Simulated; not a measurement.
Start from Cs2AgBiBr6 (space group Fm-3m, No. 225; a = 11.1874 Å). Axes: x, y, z lie along the cube axes.

Computed with PBEsol (PAW; 420 eV plane waves; spin-orbit coupling left out).

Modification: every lattice vector is shortened by 3.00 %; the atoms relax in the strained cell.

Task: Predict the stress tensor and what it implies for the stiffness.

Result: Stress of the strained cell less that of the base (GPa, compression positive):
```
   3.13    0.00    0.00
   0.00    3.13    0.00
   0.00    0.00    3.13
```

Then B = −ΔP/(ΔV/V₀) with ΔV/V₀ = -0.0873 gives secant stiffness values (nonlinear terms included at this strain): B ≈ 36 GPa.

As a check, the harmonic strain energy −½ V₀ Δσ:ε is 31 meV/atom; the computed energy rise is 27 meV/atom.

Whether these cells are dynamically stable was not tested.
